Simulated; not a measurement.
# NH3 on the (111) surface of silicon (2x1 π-bonded chains, buckling started the other way; a constructed slab, bottom: 2 H on 2 bottom sites), one in a cell of 52 Å², started at the site 'bridge Si-Si (span 5.9 Å)'

Method: PBE (plane waves to 420 eV, PAW).

Set-up: 40 atoms, 12.2 Å thick at the start with caps and adatoms under the adsorbate (thin: gaps and levels are the slab's own); mesh 3x3x1; 0.01 eV smearing; dipole correction on; 20 atoms held, the rest relaxed; no symmetry held; no spin, no spin-orbit, no U, no dispersion correction. At the end it is bonded to Si. In PBE it is, or lies within 0.03 eV of, the lowest of the starts that converged.

The energy of the end state, in which the adsorbate broke or entered a bond of the host, against NH3(g) comes out as -764 meV. The change of the step from the bottom to the top vacuum level, against the clean slab is -1.47 eV. The energy released by relaxation is 1.85 eV, the height of the binding atom over the mean of the host atoms within 0.3 Å of the top one comes out as 1.285 Å and the largest move of a host atom is 0.85 Å. The caution is the clean host was not checked against rearrangement in a larger or rattled cell and the note is in the relaxation the adsorbate left its starting site by 1.0 Å. The cost is very roughly 28 core-minutes.

A negative adsorption energy means that the adsorbate is more stable on the surface than in its reference.
